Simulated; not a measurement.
The reference is Nb in the bcc (W type) structure (space group Im-3m, No. 229; a = 3.248 Å; relaxed with 0.1 eV smearing). Axes: x, y, z lie along the cube axes.

Level of theory: LDA, without spin-orbit coupling.

For the base:

| Quantity | Result |
|---|---|
| Shortest interatomic distance | 281.3 pm |

Modification: the cell is stretched by 3.00 % along z with no lateral relaxation; the atoms relax in the strained cell.

What happens to the energy relative to the base?

The energy grows by 13 meV/atom.

Predict the new shortest interatomic distance.

The shortest interatomic distance goes up by 2.84 pm, from 281.3 pm to 284.2 pm.

What happens to the stress?

The stress (xx, yy, zz, yz, xz, xy; compression positive) is (-4.0, -4.0, -7.7, 0.0, 0.0, 0.0) GPa.

Whether these cells are dynamically stable was not tested. All final runs are without spin polarisation.
